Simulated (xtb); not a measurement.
xtb 6.7.1, GFN2-xTB: Mn(OH)(nacnac)(tmeda) (CC1=CC(C)=[N](C)->[Mn]2([OH])([N]1C)<-[N](C)(C)CC[N]->2(C)C), charge 0, multiplicity 6, 49 atoms. The geometry is a generated start, not checked to be a minimum at this level.

| Quantity | Value |
|---|---|
| method | GFN2-xTB |
| --acc | 1 (default) |
| --etemp (K) | 300 (default) |
| detailed input (--input) | none: ANC optimiser, Lindh (1995) Hessian, microcycle=20, maxdispl=1.0, hlow=0.01 (default) |
| basis functions | 112 |
| valence electrons | 115 |

Charge 0 and multiplicity 6 are set for this test and not shown to be the ground state. GFN-xTB has no spin term: --uhf 5 sets the occupations alone.

The structure is relaxed from this start with --opt LEVEL for the levels crude, sloppy, loose, lax, normal, tight, vtight, extreme, once each. Up to the end of the extreme run atoms move by at most 0.19 Å along an axis.

Question: What is the loosest level that ends within 1 meV of the extreme run, and how many cycles does it take?

Answer: normal: 10 cycles against 22, ending 0.17 meV above.

```json
[
 {"level": "crude", "cycles": "1", "energy above the extreme run (meV)": "4.3", "gradient norm (eV/Å)": "0.16"},
 {"level": "sloppy", "cycles": "1", "energy above the extreme run (meV)": "4.3", "gradient norm (eV/Å)": "0.16"},
 {"level": "loose", "cycles": "1", "energy above the extreme run (meV)": "4.3", "gradient norm (eV/Å)": "0.16"},
 {"level": "lax", "cycles": "4", "energy above the extreme run (meV)": "2.4", "gradient norm (eV/Å)": "0.13"},
 {"level": "normal", "cycles": "10", "energy above the extreme run (meV)": "0.17", "gradient norm (eV/Å)": "0.023"},
 {"level": "tight", "cycles": "13", "energy above the extreme run (meV)": "0.048", "gradient norm (eV/Å)": "0.013"},
 {"level": "vtight", "cycles": "21", "energy above the extreme run (meV)": "under 0.01", "gradient norm (eV/Å)": "0.0023"},
 {"level": "extreme", "cycles": "22", "energy above the extreme run (meV)": "—", "gradient norm (eV/Å)": "0.0017"}
]
```
